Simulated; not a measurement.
Take GaSb in the zinc blende structure (space group F-43m, No. 216; a = 6.112 Å) as the base.

Perturbation: full substitution Ga → Al, then cell and atoms are relaxed.

Levels (PAW, earlier PAW set): PBEsol (420 eV, no spin-orbit coupling); r2SCAN (500 eV, no spin-orbit coupling); HSE06 (420 eV, no SOC); PBEsol+SOC (420 eV, spin-orbit coupling included); HSE06+SOC (420 eV, spin-orbit coupling included).

At the geometry relaxed with PBEsol, these levels gave the following band gaps, in shuffled order: (a) 1.77 eV, (b) 1.49 eV, (c) 1.14 eV, (d) 0.93 eV, (e) 1.54 eV.

**Question.** Match each gap to its level.

**Answer.** (a) HSE06; (b) r2SCAN; (c) PBEsol; (d) PBEsol+SOC; (e) HSE06+SOC.

Single points use the geometry relaxed with PBEsol. HSE06 was sampled on its mesh, a few special points and the semilocal edge points, so its gap is an upper bound. The spin-orbit shifts are approximate. Spin-orbit coupling, missing from the scalar runs, can matter with Sb. No phonon test of stability was made. The runs without spin-orbit coupling are not spin-polarised.
